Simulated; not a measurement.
## Hf (Im-3m, No. 229, 1 atom in the cell; start COD 1522789; high-temperature phase): properties by level of theory

```json
[
 {"level (code)": "LDA", "equilibrium lattice constant a (Å)": "3.443", "cohesive energy (eV/atom)": "7.38"},
 {"level (code)": "PBE-D3(BJ)", "equilibrium lattice constant a (Å)": "___", "cohesive energy (eV/atom)": "6.69"},
 {"level (code)": "r²SCAN", "equilibrium lattice constant a (Å)": "3.539", "cohesive energy (eV/atom)": "6.15"}
]
```

Task: Some entries are withheld; supply them.

Result: 
- PBE-D3(BJ), equilibrium lattice constant a (Å): 3.505

Caveats: the relaxation could not lower the start's symmetry, so the cell can be a saddle point above a distorted one (LDA, PBE-D3(BJ), r²SCAN). The program's density-functional and Hartree–Fock values are scalar-relativistic unless marked +SOC, with PAW data made under PBE.

Free atoms are spin-polarised, in the lowest state found; at levels without +SOC their spin–orbit coupling is left out.

Computed values are for the static lattice.
